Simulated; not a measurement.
cubic perovskite SrTiO3, (001) cell, strained to SrTiO3 +1.0% (untilted and non-polar, as the cell's symmetry holds it, where a distortion can lie lower; held in plane at the lattice of SrTiO3 strained by +1 %): strain +1.00 and +1.00 % in plane, -0.61 % along the normal after relaxing.

```xyz
5
Lattice="3.9758 0.0000 0.0000 0.0000 3.9758 0.0000 0.0000 0.0000 3.9124" Properties=species:S:1:pos:R:3 pbc="T T T"
Sr     0.0000     0.0000     0.0000
O      1.9879     1.9879     0.0000
Ti     1.9879     1.9879     1.9562
O      1.9879     0.0000     1.9562
O      0.0000     1.9879     1.9562
```

Methods: PBE (plane waves to 420 eV, PAW); HSE06 (plane waves to 420 eV, PAW). Geometries and values that name no level are of the first. Spin–orbit coupling is left out; the runs are not spin-polarised; PBE gaps are too small against experiment. Its k-point mesh 8×8×8, Fermi–Dirac width 0.01 eV. HSE06 ran on meshes of its own (5×5×5); its edges and gaps are taken over the mesh and over extra points off it, mostly where PBE has its edges.

All levels ran on one geometry.

```tsv
level	mesh	gap (eV)	valence edge over the mean potential (eV)	conduction edge (eV)
PBE	8×8×8	1.79	5.72	7.51
HSE06	5×5×5	…	…	…
```

Problem. Some entries are withheld; supply them.

Solution. 
- HSE06, gap (eV): 3.22
- HSE06, valence edge over the mean potential (eV): 4.70
- HSE06, conduction edge (eV): 7.92
